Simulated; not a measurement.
## NbN, alloy series

Consider NbN in the rock salt structure (space group Fm-3m, No. 225; a = 4.411 Å).

The other end (x = 1) is YN in the rock salt structure (space group Fm-3m, No. 225): 14.67 Å³/atom, gap 0.58 eV.

Y replaces a fraction x of Nb; each row is one arrangement (x, atoms in the cell, starting space group or random), fully relaxed.

Calculations: Kohn–Sham DFT with the r2SCAN functional, run with PAW and 500 eV plane waves, without spin-orbit coupling.

Notes on the quantities. mixing energy: to 0.01 eV only: unlike meshes or grids.

```json
[
 {"change": "base", "mixing energy": "–", "density": "8.27 g/cm³", "shortest interatomic distance": "2.206 Å"},
 {"change": "x(Y) = 0.25, 8 atoms, R-3m", "mixing energy": "-0.01 eV/atom", "density": "7.67 g/cm³", "shortest interatomic distance": "2.208 Å"},
 {"change": "x(Y) = 0.333, 6 atoms, Immm", "mixing energy": "+0.04 eV/atom", "density": "7.44 g/cm³", "shortest interatomic distance": "2.189 Å"},
 {"change": "x(Y) = 0.333, 6 atoms, I4/mmm", "mixing energy": "+0.07 eV/atom", "density": "7.36 g/cm³", "shortest interatomic distance": "2.154 Å"},
 {"change": "x(Y) = 0.75, 8 atoms, I4/mmm", "mixing energy": "+0.06 eV/atom", "density": "6.45 g/cm³", "shortest interatomic distance": "2.242 Å"}
]
```

These are small ordered cells, not random alloys; other orderings at the same x differ. No phonon test of stability was made. The final runs are not spin-polarised.
